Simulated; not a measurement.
Start of a relaxation of zinc blende AlAs, (110) cell, strained to GaAs -3.0% (held in plane at the lattice of GaAs strained by -3 %) (the substrate's cell is 0.1 % off cubic on its mesh, so the two in-plane strains differ):

```xyz
4
Lattice="3.9422 0.0000 0.0000 0.0000 5.5695 0.0000 0.0000 0.0000 4.1255" Properties=species:S:1:pos:R:3 pbc="T T T"
Al     0.0000     0.0000     0.0000
As     1.9711     1.3924     0.0000
Al     1.9711     2.7847     2.0627
As     0.0000     4.1771     2.0627
```

These are PBE (plane waves to 420 eV, PAW) values and carry that method's errors. Spin–orbit coupling is left out. Its k-point mesh 8×6×8, Fermi–Dirac width 0.01 eV.

Held fixed: cell quantities a, b, angles; free forces relaxed under 0.01 eV/Å.

**Question.** What does it relax into, and how much energy is released?

**Answer.** The energy falls by 0.016 eV, and the end has space group Imm2, which the start had and the run cannot lower.

```xyz
4
Lattice="3.9422 0.0000 0.0000 0.0000 5.5695 0.0000 0.0000 0.0000 4.1238" Properties=species:S:1:pos:R:3 pbc="T T T"
Al     0.0000    -0.0203     0.0000
As     1.9711     1.4127     0.0000
Al     1.9711     2.7644     2.0619
As     0.0000     4.1975     2.0619
```
